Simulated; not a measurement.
## Defect calculation: Cr interstitial in silicon

Calculation: PBE, PAW (plane waves to 420 eV). Cell: 64 sites, 2×2×2; final energies on a 2×2×2 shifted mesh. Site at the start: void with 6Si nearest. Charged cells carry a point-charge image correction with potential alignment at far atoms. Dielectric constants: PBE linear response of the host. Host gap at this level: 0.61 eV. Finite-size and sampling errors can reach tenths of an eV here. The semilocal functional narrows the gap, so deep levels can fall outside it. Spin–orbit coupling is left out, and no Hubbard U is applied to the open shells. Each state is the lowest found from its start.

Formation energies E_f are given with the Fermi level at the valence-band maximum. Chemical conditions: host crystal and elements as references (Δμ(Cr) = 0.00 eV; Cr taken from its element, since no compound that bounds it was computed at this level; only phases computed here count, gases as isolated molecules at 0 K). Reference phases: Cr: bcc Cr, antiferromagnetic.

The name describes the start; the neighbours show where the added atom ended.

```tsv
charge	moment (μB)	point group	largest move off a lattice site (Å)	neighbours of the added atom at the end (Å)	image correction with alignment (eV)	E_f, host crystal and elements as references (eV)	above the lowest spin state (eV)
+2†	4.0	–	0.11	Si 2.47, Si 2.47, Si 2.47, Si 2.47	0.88	–	0.00
+2†	not spin-polarised	–	0.10	Si 2.41, Si 2.41, Si 2.41, Si 2.43	0.82	–	0.40
+1	5.0	Td	0.11	Si 2.48, Si 2.48, Si 2.48, Si 2.48	0.33	1.65	0.00
+1	5.0	Td	0.11	Si 2.48, Si 2.48, Si 2.48, Si 2.48	0.33	1.65	0.00
0†	4.0	–	0.10	Si 2.46, Si 2.46, Si 2.46, Si 2.46	0.00	2.12	0.00
0†	not spin-polarised	–	0.04	Si 2.41, Si 2.41, Si 2.41, Si 2.41	0.00	2.18	0.06
−1†	3.0	–	0.13	Si 2.44, Si 2.44, Si 2.44, Si 2.48	-0.09	–	0.00
−1†	3.0	–	0.13	Si 2.44, Si 2.44, Si 2.44, Si 2.48	-0.09	–	0.00
```

† Not settled in this cell, so no level is given: charge +2: a level filled in part, carriers not clearly localised, level within 0.1 eV of a band edge or past it; charge 0: a level filled in part, carriers not clearly localised; charge −1: carriers not clearly localised, level within 0.1 eV of a band edge or past it.

Point groups are those of the whole cell at tolerances of 0.03 and 0.1 Å ("near" where only the looser one holds); none is given for unsettled states.

Starting moments that weren't kept: charge +1 began with 1 μB and ended with 5.0; charge −1 began with 1 μB and ended with 3.0.

No other site or start that was run ended lower by more than 0.1 eV.
